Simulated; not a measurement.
The starting structures come from a database of crystals and need not be the phases stable at ambient conditions.

 Where the default PAW files enter, the runs use the earlier of the program's two default sets.

## Evanescent states of TlF (P4/nmm, not sure to be the ambient phase, 4 atoms a cell, 22.1 Å³ an atom) along the normal of (100)

Calculation: r2SCAN (plane waves, PAW).

The gap is the functional's own. No spin-orbit coupling. Mid-gap values are interpolated on the energy grid.

Energies count from the valence-band top; κ is the least over a 8×6 mesh across the current.

```json
[
 {"E (eV)": "0.09", "κ (1/Å)": "0.090", "where": "off Γ"},
 {"E (eV)": "0.26", "κ (1/Å)": "0.148", "where": "off Γ"},
 {"E (eV)": "0.42", "κ (1/Å)": "0.181", "where": "off Γ"},
 {"E (eV)": "0.59", "κ (1/Å)": "0.203", "where": "off Γ"},
 {"E (eV)": "0.77", "κ (1/Å)": "0.219", "where": "off Γ"},
 {"E (eV)": "0.94", "κ (1/Å)": "[?]", "where": "off Γ"},
 {"E (eV)": "1.10", "κ (1/Å)": "[?]", "where": "off Γ"},
 {"E (eV)": "1.27", "κ (1/Å)": "[?]", "where": "off Γ"},
 {"E (eV)": "1.45", "κ (1/Å)": "[?]", "where": "off Γ"},
 {"E (eV)": "1.61", "κ (1/Å)": "[?]", "where": "off Γ"},
 {"E (eV)": "1.78", "κ (1/Å)": "[?]", "where": "off Γ"},
 {"E (eV)": "1.96", "κ (1/Å)": "[?]", "where": "off Γ"},
 {"E (eV)": "2.12", "κ (1/Å)": "[?]", "where": "off Γ"},
 {"E (eV)": "2.29", "κ (1/Å)": "[?]", "where": "off Γ"},
 {"E (eV)": "2.46", "κ (1/Å)": "[?]", "where": "off Γ"},
 {"E (eV)": "2.63", "κ (1/Å)": "0.183", "where": "off Γ"},
 {"E (eV)": "2.81", "κ (1/Å)": "0.162", "where": "off Γ"},
 {"E (eV)": "2.98", "κ (1/Å)": "0.136", "where": "off Γ"},
 {"E (eV)": "3.15", "κ (1/Å)": "0.099", "where": "off Γ"},
 {"E (eV)": "3.31", "κ (1/Å)": "0.019", "where": "off Γ"}
]
```

Problem. What belongs in the gaps?

Solution. 
- 0.94, κ (1/Å): 0.230
- 1.10, κ (1/Å): 0.237
- 1.27, κ (1/Å): 0.241
- 1.45, κ (1/Å): 0.242
- 1.61, κ (1/Å): 0.241
- 1.78, κ (1/Å): 0.237
- 1.96, κ (1/Å): 0.232
- 2.12, κ (1/Å): 0.223
- 2.29, κ (1/Å): 0.213
- 2.46, κ (1/Å): 0.199
